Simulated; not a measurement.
Rutile RuO2: surface energy of the (100) face (lowest termination tried) by level of theory

No measured value is used here.

```tsv
level (code)	value (J/m²)
PBE	1.35
PBEsol	…
r²SCAN	1.76
```

**Question.** Some entries are withheld; supply them.

**Answer.** 
- PBEsol, value (J/m²): 1.65

Computed faces are unreconstructed. Each level is taken at its own relaxed cell. The program's density-functional and Hartree–Fock values are scalar-relativistic unless marked +SOC, with PAW data made under PBE.
